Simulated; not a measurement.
Output of an unnamed-code run (abridged):

```
WARN basis.ecutwfc = 420 eV, the default
WARN dft: RAYON_NUM_THREADS=1 ignored (pool sized by the plan → 1); use --threads N
Pseudopotentials: kind: paw
Pseudopotential: Cs, paw, valence charge 9
Crystal: 1 atoms, lattice volume = 123.104 Å³
Basis set: ecut = 420 eV, 2421 PW (Γ), exchange–correlation on 80×80×80 points (8 copies of the dense FFT grid, shifted against one another)
Bands: 9, of which v1, the nominal top of the filled ones, is band 5 counted from 1 (4 counted from 0)
Symmetry: 48 space group operations
Space group: Fm-3m (ITA 225), of the structure as read, at distance tolerance 5.0e-5 Å
k-points: 47 of 1000
Initial density: superposition of atomic densities (chi_scale 0.1, normalization cell)
Initial wavefunctions: pseudopotential atomic-orbital guess
Eigensolver: davidson
Functional: x = pbe(κ = 0.804, μ = 0.2195149727645171), c = pbe(β = 0.06672455060314922)
SCF iter   1: F=—  HF=-5670.939332 eV  |F-HF|=—  |Δ(HF+E_count)|=         —  Δρ=6.11e-3  dr2=3.46e-2  ethr=3.10e-3  ⟨swp⟩=4.9  Hψ=2992  notcnv=0
all-band conjugate gradients solve this SCF's bands
preconditioner: auto → Kerker (q_TF=auto, 1.764 Å⁻¹)
SCF iter   2: F=—  HF=-5670.931981 eV  |F-HF|=—  |Δ(HF+E_count)|=   7.35e-3  Δρ=3.36e-3  dr2=1.47e-2  ethr=3.85e-4  ⟨swp⟩=1.0  Hψ=799  notcnv=0
SCF iter   3: F=—  HF=-5670.927969 eV  |F-HF|=—  |Δ(HF+E_count)|=   4.01e-3  Δρ=6.77e-4  dr2=1.22e-3  ethr=1.63e-4  ⟨swp⟩=2.5  Hψ=619  notcnv=0
SCF iter   4: F=—  HF=-5670.928203 eV  |F-HF|=—  |Δ(HF+E_count)|=   2.34e-4  Δρ=1.65e-4  dr2=4.51e-5  ethr=1.36e-5  ⟨swp⟩=2.0  Hψ=594  notcnv=0
SCF iter   5: F=—  HF=-5670.928218 eV  |F-HF|=—  |Δ(HF+E_count)|=   1.51e-5  Δρ=4.42e-5  dr2=7.09e-6  ethr=5.01e-7  ⟨swp⟩=2.0  Hψ=595  notcnv=0
SCF iter   6: F=—  HF=-5670.928220 eV  |F-HF|=—  |Δ(HF+E_count)|=   2.79e-6  Δρ=1.92e-5  dr2=1.49e-6  ethr=7.88e-8  ⟨swp⟩=1.9  Hψ=490  notcnv=0
SCF iter   7: F=-5670.928222 eV  HF=-5670.928222 eV  |F-HF|=5.79e-8  |Δ(HF+E_count)|=   1.29e-6  Δρ=4.63e-6  dr2=5.02e-8  ethr=1.11e-9  ⟨swp⟩=5.0  Hψ=2437  notcnv=0
SCF 1 converged in 7 iterations: F = -5670.928222 eV  dr2 = 5.02e-8
SCF converged after 7 iterations
Free energy (F): -5670.928222 eV
Harris-Foulkes:  -5670.928222 eV  (|F-HF|=5.79e-8)
Internal energy: -5670.882387 eV  (E = F + TS)
E sigma→0 (E₀):  -5670.905305 eV
Entropy (-TS):   -0.045834 eV (-45.834 meV/atom)
Fermi energy:    1.951504 eV
--- Per-component energies (eV) ---
  E_band       = -94.794723
  E_kinetic    = 142.308748
  E_local      = -400.789276  (includes V_loc(G=0)·N_el)
  E_nonlocal   = 22.826981
  E_hartree    = 141.890519
  E_xc         = -178.146497
  E_vxc        = -135.737990  (∫ρ·V_xc dr)
  E_paw        = -5060.371180  (= ΣΔE_a)
  E_vpaw       = -7.186359  (= ΣTr[D̂ρ^β])
  E_aug_tail   = -0.000003  (compensation charges beyond the density's cutoff)
  E_ewald      = -338.601680
  E_smearing   = -0.045834  (= −TS)
  E_closure    = -0.000000  (closes the sum)
  Σ components = -5670.928222   (vs F -5670.928222, Δ=0.00e0)
--- Forces (eV/Å), atoms counted from 1 ---
  atom   1  Cs    -0.00000000    -0.00000000     0.00000000
  max |Σ_I F_I| component: 6.98e-32 eV/Å
--- Stress (GPa, compression-positive) ---
       -0.083982       0.000000       0.000000
        0.000000      -0.083982      -0.000000
       -0.000000      -0.000000      -0.083982
  P = ⅓ Tr σ = -0.0840 GPa (-0.840 kbar)
  The stress holds the Pulay correction. Without it, at fixed plane waves, as pw.x and ABINIT print it: P = -0.0841 GPa
--- Band table (eV; the first three rows and the last of 47) ---
  k-point 0: bands = ["-21.9288", "-8.6815", "-8.6815", "-8.6815", "0.3516", "4.3700", "4.3700", "4.3700", "5.3902"]
  k-point 1: bands = ["-21.9284", "-8.6920", "-8.6829", "-8.6829", "0.4492", "4.1766", "4.4141", "4.4141", "5.3036"]
  k-point 2: bands = ["-21.9274", "-8.7191", "-8.6866", "-8.6866", "0.7297", "3.7778", "4.4693", "4.4693", "5.2318"]
  k-point 46: bands = ["-21.9231", "-8.7611", "-8.7421", "-8.7216", "2.6697", "3.1002", "3.1777", "4.0592", "6.0776"]
```

The structure:

```xyz
1
Lattice="0.0000 3.9483 3.9483 3.9483 0.0000 3.9483 3.9483 3.9483 0.0000" Properties=species:S:1:pos:R:3 pbc="T T T"
Cs     0.0000     0.0000     0.0000
```

**Question.** What input produced this log?

**Answer.** Other spellings and defaults could give the same log, and not every line can be read from it. The input that was run (DFT, PBE, plane waves, PAW files):

Unnamed-code input:
```yaml
# Cs
crystal:
  lattice:
    - [0.000000, 3.948335, 3.948335]
    - [3.948335, 0.000000, 3.948335]
    - [3.948335, 3.948335, 0.000000]
  atoms:
    - { symbol: Cs, position_ang: [0.000000, 0.000000, 0.000000] }
kpoints:
  mp_grid: { grid: [10, 10, 10] }
hamiltonian:
  xc: pbe
  pseudopotentials: { paw: { folder: ./paw }, kind: paw }
scf:
  occupations: { method: gaussian, width: 0.272 }
output:
  forces: true
  eigenvalues: true
  stress: true
```

The starting cell comes from a database of computed structures (which also holds hypothetical and non-ambient phases and stackings), without a prior relaxation at this level. The unnamed code's pressure includes its estimate of the finite-basis (Pulay) stress.

The unnamed code is a program for electronic structure.
